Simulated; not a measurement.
# TiS2: S → Ru

Base system: TiS2 in the CdI2 type structure (space group P-3m1, No. 164; a = 3.2980 Å, c = 5.3401 Å; layered, stacked along the Cartesian z axis).

The change: full substitution S → Ru; the structure is relaxed again.

Level of theory: Kohn–Sham DFT with the PBEsol-D3(BJ) functional, run with PAW and 420 eV plane waves, spin-orbit coupling left out. Settings: 19×19×8 k-points, 0.05 eV Fermi–Dirac smearing, for the changed cell.

```json
{
 "density": "10.02 g/cm³ (base 3.70 g/cm³)",
 "lattice_parameter_a": "2.765 Å (base 3.298 Å)",
 "c/a ratio": "2.262 (base 1.619)",
 "space_group": "P-3m1 (No. 164) (base P-3m1 (No. 164))",
 "shortest_interatomic_distance": "2.583 Å (base 2.384 Å)",
 "band_gap": "zero (base zero)"
}
```

Final structure:

```xyz
3
Lattice="2.7649 0.0000 0.0000 -1.3824 2.3944 0.0000 0.0000 0.0000 6.2553" Properties=species:S:1:pos:R:3 pbc="T T T"
Ti     0.0000     0.0000     0.0000
Ru     0.0000     1.5963     2.0302
Ru     1.3824     0.7981     4.2251
```

No phonon test of stability was made. As relaxed here, TiRu2 is a hypothetical phase, not in the database extracts checked. All final runs are without spin polarisation. TiRu2 changed shape or symmetry markedly on relaxing and may have left the parent's structure type. The program warned that a D3 coordination switch lies within reach, so dispersion energies are less smooth here. The zero or small gap of TiS2 can change with the level of theory.
